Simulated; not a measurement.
## KCl, response to strain

The parent structure is KCl in the rock salt structure (space group Fm-3m, No. 225; a = 6.381 Å). Axes: x, y, z lie along the cube axes.

Strains are applied to the cell and any free atomic positions relax; under biaxial strain the out-of-plane vector relaxes too.

Computed with PBE/PAW, no SOC.

Notes on the quantities. energy relative to the base: free energy F.

```csv
"biaxial strain, plane normal [111], relaxed out of plane (%)",energy relative to the base (meV/atom)
-2.5,3.4
-2.08,2.4
-1.67,1.5
-1.25,?
-0.83,0.4
-0.42,0.1
0,0.0
```

Q: Fit ΔE = Aε² + Bε³ (ε in %) to the rows shown and predict the withheld row.

A: Least squares on the printed values gives A = 0.559 and B = 0.0054 meV/atom (largest residual 0.0 meV/atom); this predicts 0.9 meV/atom, and the run gives 0.8 meV/atom, in agreement.

Whether these cells are dynamically stable was not tested.
